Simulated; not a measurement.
Cost and result by functional for the adsorption energy of F on the 1x1 (0001) surface of hexagonal WC (cut with top plane W), one in a 2x2 cell, started at the site 'over C at depth 1.4 Å', in the program (plane waves, PAW). Single points on the PBE structure, on one kind of machine; costs are rough ratios of the slab run's core time (references not counted) to the cheapest single point. r2SCAN's cost holds its higher cutoff (500 against 420 eV). Differences are taken against r2SCAN for comparison alone: no measured value is at hand, so the table doesn't rank accuracy.

Host crystal: hexagonal WC, a metal or without a clear band gap (PBE).

Set-up: 29 atoms, 8.4 Å thick at the start under the adsorbate (thin: gaps and levels are the slab's own); mesh 6x6x1; 0.1 eV smearing; dipole correction on; 12 atoms held, the rest relaxed; symmetry of the start imposed; no spin, no spin-orbit, no U, no dispersion correction. At the end it is bonded to 3 W. In PBE it is, or lies within 0.03 eV of, the lowest of the starts that converged. These notes are the PBE run's. Adsorption energies are against ½ F2(g). A negative adsorption energy means that the adsorbate is more stable on the surface than in its reference.

```json
[
 {"functional": "RPBE", "relative cost": "1", "adsorption energy (eV)": "-3.54", "less r2SCAN (eV)": "0.67"},
 {"functional": "r2SCAN", "relative cost": "2", "adsorption energy (eV)": "-4.21", "less r2SCAN (eV)": "0.00"},
 {"functional": "PBE (the relaxed run's value)", "relative cost": "–", "adsorption energy (eV)": "-3.79", "less r2SCAN (eV)": "0.43"}
]
```

The values span 0.67 eV, while the single points' costs differ by a factor of roughly 2. Differences are of unrounded values.

The program is an electronic-structure code.
